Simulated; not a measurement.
For TiH2 (I4/mmm, No. 139, 3 atoms in the cell; start mp-24726; the tetragonally distorted fluorite structure, as in TiH2's measured low-temperature phase), LDA (PAW) gives:

```
Property                         Result
------------------------------  -------
equilibrium lattice constant a  3.149 Å
lattice parameter c             4.114 Å
```

**Question.** What does PBE-D4 (plane waves, PAW) give for the same quantities?

**Answer.** 
- lattice constant a: 3.170 Å (rises by 0.7 %)
- lattice parameter c: 4.170 Å (rises by 1.4 %)

Changes are worked out from the printed values.

Unless a cell is named, each level is at its own relaxed cell (LDA 6.80, PBE-D4 6.98 Å³/atom).

Caveats: the relaxation could not lower the start's symmetry, so the cell can be a saddle point above a distorted one (LDA, PBE-D4). The program's density-functional and Hartree–Fock values are scalar-relativistic unless marked +SOC, with PAW data made under PBE.

A start named mp-… is a Materials Project structure, which need not be a measured phase.
